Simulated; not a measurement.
Co on the 1x1 (0001) surface of hcp Co, ferromagnetic, one in a 2x2 cell, energies for each (21.5 Å²). Energies are against an atom of hcp Co, ferromagnetic, without zero-point or thermal terms; each row is named by its start.

The numbers are results of PBE (plane waves to 420 eV, PAW), not measurements.

Set-up: 17 atoms, 6.0 Å thick at the start under the adsorbate (thin: gaps and levels are the slab's own); mesh 7x7x1; 0.1 eV smearing; dipole correction on; 8 atoms held, the rest relaxed; each run with such symmetry as its start has; spin-polarised, no spin-orbit, no U, no dispersion correction.

A negative adsorption energy means that the adsorbate is more stable on the surface than in its reference. Starts that drift may end in the same place. Heights count from the host atoms within 0.3 Å of the top one.

| starting site | E_ads (eV) | height (Å) | nearest host atom (Å) | bonded to | Δ work function (eV) | lateral drift (Å) | moment (μB) |
|---|---|---|---|---|---|---|---|
| top Co | 1.97 | 1.68 | Co 2.09 | Co | -1.40 | 0.0 | 28.9 |
| hollow Co-Co-Co | 1.27 | 1.70 | Co 2.26 | 3 Co | -1.43 | 0.0 | 28.9 |
| hollow Co-Co-Co over Co at depth 2.0 Å | 1.17 | 1.68 | Co 2.25 | 3 Co | -1.40 | 0.0 | 28.8 |
| bridge Co-Co (span 2.5 Å) | 1.17 | 1.68 | Co 2.25 | 3 Co | -1.40 | 0.7 | 28.8 |
